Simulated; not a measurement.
Starting structure for a constructed model of the (100) surface of rock-salt TaC, a layer of Ag, one atom over each Ta (bottom of the slab: a bare face, its two planes held).

```
CELL_PARAMETERS angstrom
      3.16473     0.00000     0.00000
      0.00000     3.16473     0.00000
      0.00000     0.00000    30.50000
ATOMIC_POSITIONS crystal
  C  0.00000 0.00000 0.26297
  Ta 0.50000 0.50000 0.26297
  C  0.50000 0.50000 0.33634
  Ta 0.00000 0.00000 0.33634
  C  0.00000 0.00000 0.40971
  Ta 0.50000 0.50000 0.40971
  C  0.50000 0.50000 0.48308
  Ta 0.00000 0.00000 0.48308
  C  0.00000 0.00000 0.55645
  Ta 0.50000 0.50000 0.55645
  C  0.50000 0.50000 0.62982
  Ta 0.00000 0.00000 0.62982
  Ag 0.00000 0.00000 0.73703
```

The numbers are results of PBE (plane waves to 420 eV, PAW), not measurements.

Model: 13-atom slab, 14.5 Å thick at the start, 12x12x1 mesh, Fermi-Dirac 0.1 eV, dipole correction, 4 atoms held, the rest relaxed; start symmetry kept, larger cells not searched; no spin, no spin-orbit, no U. Held atoms (counted from 1): 1, 2, 3, 4.

Q: Which atoms move most when this structure relaxes, how far, and what energy is gained?

A: the energy falls by 0.23 eV. In PBE it lies 0.27 eV a 1x1 cell over the lowest computed structure of the same composition (a layer of Ag, one atom over each C). Moves over a fifth of the largest (Å, atoms counted from 1):

| atom | Δx | Δy | Δz |
|---|---|---|---|
| Ag13 | 0.00 | 0.00 | -0.45 |
| Ta12 | 0.00 | 0.00 | -0.09 |

Path of the relaxation:

```
step  E − E_final (eV)  largest force component (eV/Å)
----  ----------------  ------------------------------
1                0.226                           1.300
2                0.053                           0.481
3                0.005                           0.145
4                0.001                           0.059
5                0.000                           0.008
```
